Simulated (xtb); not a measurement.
xtb 6.7.1, GFN2-xTB: Ti(Cl)3(Me) ([CH3][Ti]([Cl])([Cl])[Cl]), 8 atoms. The geometry is a generated start, not checked to be a minimum at this level.

| Quantity | Result |
|---|---|
| run flags | --grad |
| method | GFN2-xTB |
| --acc | 1 (default) |
| --etemp (K) | 300 (default) |
| basis functions | 47 |
| valence electrons | 32 |

```xyz
8

Ti     0.4795     0.8019    -0.0036
Cl     2.3502     0.4220    -0.9395
Cl     0.7298     1.4024     2.0225
Cl    -0.6646     2.2203    -1.0991
C     -0.5717    -0.9561     0.0038
H     -0.3251    -1.5688    -0.8776
H     -1.6570    -0.7709    -0.0078
H     -0.3410    -1.5508     0.9013
```

Charge 0 and multiplicity 1 are set for this test and not shown to be the ground state.

One run each on 1 thread. Values of broydamp tried: 0.02, 0.05, 0.1, 0.2, 0.4 (default), 0.6, 0.8, 1.

**Question.** Predict the course of the SCC iterations along this series.

**Answer.** Fewest SCC iterations, within one of each other: 0.2 with 13, 0.4 (default) with 13, 0.6 with 12, 0.8 with 12, 1 with 13. The count rises to 19 at 0.02. All converge to one solution.

| broydamp | SCC iterations | end |
|---|---|---|
| 0.02 | 19 | same solution |
| 0.05 | 18 | same solution |
| 0.1 | 16 | same solution |
| 0.2 | 13 | same solution |
| 0.4 (default) | 13 | same solution |
| 0.6 | 12 | same solution |
| 0.8 | 12 | same solution |
| 1 | 13 | same solution |
